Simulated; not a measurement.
Hypothetical zinc blende BiAs, element substitutions

Start from BiAs in the zinc blende structure (space group F-43m, No. 216; a = 6.653 Å; a hypothetical phase, not in the database extracts checked).

Each row replaces one element on all its sites; cell and atoms are relaxed.

Method: r2SCAN (PAW; 500 eV plane waves; no spin-orbit coupling).

```json
[
 {"case": "base", "shortest interatomic distance": "2.881 Å", "density": "6.40 g/cm³"},
 {"case": "As → P", "shortest interatomic distance": "2.800 Å", "density": "5.90 g/cm³"},
 {"case": "Bi → N", "shortest interatomic distance": "(withheld)", "density": "(withheld)"},
 {"case": "As → Ru", "shortest interatomic distance": "2.618 Å", "density": "(withheld)"}
]
```

Problem. Complete the table.

Solution. 
- Bi → N, shortest interatomic distance: 2.147 Å
- Bi → N, density: 4.84 g/cm³
- As → Ru, density: 9.31 g/cm³

Stability against distortions was not tested. As relaxed here, BiP, AsN and BiRu are hypothetical phases, not in the database extracts checked. The final runs are not spin-polarised.
